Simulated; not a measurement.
# Several settings converged on a (110) slab of ZnSe (cut from a parent of space group no. 216; 12 atoms in the cell)

```xyz
12
Lattice="5.6417 0.0000 0.0000 0.0000 3.9892 0.0000 0.0000 0.0000 23.9731" Properties=species:S:1:pos:R:3 pbc="T T T"
Se     1.4104     0.9973     7.0000
Se     4.2312     2.9919     8.9946
Se     1.4104     0.9973    10.9893
Se     4.2312     2.9919    12.9839
Se     1.4104     0.9973    14.9785
Se     4.2312     2.9919    16.9731
Zn     0.0000     0.9973     8.9946
Zn     2.8208     2.9919     7.0000
Zn     0.0000     0.9973    12.9839
Zn     2.8208     2.9919    10.9893
Zn     0.0000     0.9973    16.9731
Zn     2.8208     2.9919    14.9785
```

Base method: LDA (PW92), default PAW files made with PBE (plane waves).

Base settings: basis.ecutwfc = 420 eV; kpoints.mp_grid.grid = 2 3 1; hamiltonian.xc = lda; hamiltonian.pseudopotentials = {kind: paw} (the program's default PAW files); scf.occupations.method = fermi_dirac; scf.occupations.width = 0.01 eV.

The count of work is k-points × plane waves × bands × iterations; it is no time. Core times come from one kind of shared machine, to one figure; runs under 30 s give none.

**The vacuum**

The mesh stays at the base's, so the ladder's end is converged at best in this setting alone.

Only quantities that move along the ladder and can be compared are tabulated; the gap is left out on so coarse a mesh.

```tsv
vacuum between outermost atoms (Å)	free energy less the last step's (meV/atom)	largest difference of a force vector from the last step's (eV/Å)	count of work / last
3.0	-71.19	1.123	0.37
4.0	-13.96	0.243	0.39
5.0	-2.32	0.043	0.42
6.0	-0.37	0.008	0.45
7.0	-0.05	0.002	0.42
8.0	-0.01	0.001	0.45
10.0	0.00	0.001	0.50
12.0	0.00	0.001	0.55
14.0	0.00	0.001	0.60
17.0	0.00	0.001	0.67
20.0	0.00	0.001	0.75
25.0	-0.01	0.001	0.87
30.0	0.00	0.000	1.0
```

Smallest vacuum between outermost atoms (Å) that holds the free energy within 2 meV/atom of the last step, with all finer ones: 6.0, at 0.45 of the last step's count of work; the step before is off by 2.3 meV/atom.

Smallest vacuum between outermost atoms (Å) that holds the forces within 0.005 eV/Å of the last step, with all finer ones: 7.0, at 0.42 of the last step's count of work; the step before is off by 0.008 eV/Å.

**The k-point mesh**

Only quantities that move along the ladder and can be compared are tabulated.

```csv
kpoints.mp_grid.grid,free energy less the last step's (meV/atom),largest difference of a force vector from the last step's (eV/Å),gap on the mesh (eV),count of work / last,core time / last (rough)
1 2 1,139.71,0.361,0.931,0.037,–
2 2 1,134.00,0.173,0.908,0.066,–
2 3 1,28.73,0.036,0.951,0.066,–
3 3 1,27.85,0.036,0.950,0.066,–
3 4 1,7.67,0.012,0.965,0.11,0.09
3 5 1,2.60,0.007,0.970,0.11,0.1
4 5 1,2.36,0.004,0.971,0.17,0.1
5 6 1,0.82,0.002,0.973,0.22,0.2
5 7 1,0.35,0.002,0.974,0.22,0.2
6 8 1,0.14,0.001,0.975,0.37,0.3
7 10 1,0.03,0.000,0.975,0.44,0.4
8 11 1,0.01,0.000,0.975,0.56,0.5
10 13 1,0.00,0.000,0.976,0.78,0.8
11 16 1,0.00,0.000,0.976,1.0,1
```

Coarsest kpoints.mp_grid.grid that holds the free energy within 1 meV/atom of the last step, with all finer ones: 5 6 1, at 0.22 of the last step's count of work and about 0.2 of the last step's time; the step before is off by 2.4 meV/atom.

Coarsest kpoints.mp_grid.grid that holds the forces within 0.005 eV/Å of the last step, with all finer ones: 4 5 1, at 0.17 of the last step's count of work and about 0.1 of the last step's time; the step before is off by 0.007 eV/Å.

Two neighbours can agree and both be off: 2 3 1 and 3 3 1 differ by 0.87 meV/atom in the free energy, yet lie about 28 meV/atom from the last step.

**The plane-wave cutoff**

The mesh stays at the base's, so the ladder's end is converged at best in this setting alone.

Only quantities that move along the ladder and can be compared are tabulated; the gap is left out on so coarse a mesh.

| basis.ecutwfc | free energy less the last step's (meV/atom) | largest difference of a force vector from the last step's (eV/Å) | count of work / last |
|---|---|---|---|
| 210 eV | 3354.78 | 0.024 | 0.13 |
| 250 eV | 727.64 | 0.076 | 0.16 |
| 295 eV | 96.23 | 0.009 | 0.21 |
| 355 eV | 5.47 | 0.006 | 0.24 |
| 420 eV | 1.55 | 0.001 | 0.31 |
| 505 eV | 0.65 | 0.000 | 0.41 |
| 630 eV | 0.28 | 0.000 | 0.65 |
| 840 eV | 0.00 | 0.000 | 1.0 |

Coarsest basis.ecutwfc that holds the free energy within 5 meV/atom of the last step, with all finer ones: 420 eV, at 0.31 of the last step's count of work; the step before is off by 5.5 meV/atom.

Coarsest basis.ecutwfc that holds the forces within 0.02 eV/Å of the last step, with all finer ones: 295 eV, at 0.21 of the last step's count of work; the step before is off by 0.076 eV/Å.

On the base run: the starting cell has typed, rounded lattice constants, without a prior relaxation at this level. The slab is cut from that crystal, and its faces are unrelaxed. Its lattice was rescaled by up to half a per cent. Spin polarisation is off, though cut faces can carry moments; a gap of a slab can lie between surface states. In the base run, forces exceed 1 eV/Å.

Keys are those of the program.
